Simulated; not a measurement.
# Step by step: surface energy of the Rh(111) slab, the mean of its two faces

Subject: the surface energy of the Rh(111) slab, the mean of its two faces. Reaction: 16 Rh (fcc) → cell A.

A: a slab of Rh (fcc, Fm-3m) cut along (111), 16 atoms, hexagonal cell of 2.71 Å (6.4 Å²), symmetry P-3m1, 33.1 Å thick under 16 Å of vacuum, in-plane vectors held at the crystal's; planes from bottom to top: Rh × 16; all atoms within 0.5 Å of the crystal's sites, so no reconstruction; spin state with PBE: run without spin.

Method: PAW, neutral cells at 0 K with nuclei at rest, on structures from PBE. The program runs with its default PAW set. Other levels take these structures. The lattices are those relaxed with PBE, so at other levels the solids can be strained, which adds to the spread.

Total energies of the cells in eV, at zero smearing width. They compare only within one column; the weights balance every element.

```
cell             atoms  weight     PBE+D3(BJ)            LDA
---------------  -----  ------  -------------  -------------
A: Rh(111) slab     16      +1  -102454.05626  -100455.53550
Rh (fcc)             1     −16    -6403.52071    -6278.60121
```

PBE+D3(BJ): (-102454.05626) − 16 × (-6403.52071) = 2.2750 eV; dividing by 2 × 6.358 Å² and converting at 16.022 J/m² per eV/Å² gives 2.87 J/m².

LDA: (-100455.53550) − 16 × (-6278.60121) = 2.0838 eV; dividing by 2 × 6.358 Å² and converting at 16.022 J/m² per eV/Å² gives 2.63 J/m².
